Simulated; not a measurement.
MgSe: tensor shear ε_xz = −0.27 %

The parent structure is MgSe in the wurtzite structure (space group P6_3mc, No. 186; a = 4.2573 Å, c = 6.8638 Å; a cell from a computed database, its experimental status unchecked). Axes: x lies along a and z along c of the hexagonal cell.

Now apply this change: a pure shear with ε_xz = ε_zx = -0.0027; the atoms relax in the strained cell.

Calculations: unnamed code, PBE, PAW, cutoff 420 eV, no spin-orbit coupling, earlier PAW set. k-mesh 9×9×5 (Γ-centred); smearing 0.05 eV (Fermi–Dirac).

Space group: Cc (No. 9) (base P6_3mc (No. 186))
Energy relative to the base (free energy F): 0.0 meV/atom
Band gap: 2.55 eV (base 2.55 eV)
Gap character: direct at Γ (base direct at Γ)
Electron mass: 0.18 mₑ along z, 0.20 mₑ across (at Γ) (base 0.18 mₑ along c, 0.20 mₑ across (at Γ))
Valence-band top at Γ (three highest levels, from the VBM): 0.00, -0.07, -0.07 eV (base 0.00, -0.07, -0.07 eV)
Stress (xx, yy, zz, yz, xz, xy; compression positive): (0.00, 0.00, 0.00, 0.00, 0.09, 0.00) GPa

Final structure:

```yaml
crystal:
  lattice:
    - [4.25732, 0.00000, -0.01149]
    - [-2.12866, 3.68695, 0.00575]
    - [-0.01853, 0.00000, 6.86377]
  atoms:
    - { symbol: Mg, position: [0.66699, 0.33334, 0.49801] }
    - { symbol: Mg, position: [0.33365, 0.66666, 0.99801] }
    - { symbol: Se, position: [0.66634, 0.33333, 0.87699] }
    - { symbol: Se, position: [0.33302, 0.66667, 0.37699] }
```

Cost of the whole job for the changed cell (relaxation, final SCF and bands): about 2.4 core-minutes (a rough figure).

Effective masses come from finite differences of ±0.01 Å⁻¹. No phonon test of stability was made. This is not the structure that MgSe has at room temperature and ambient pressure. k-point labels follow each cell's own Brillouin zone.
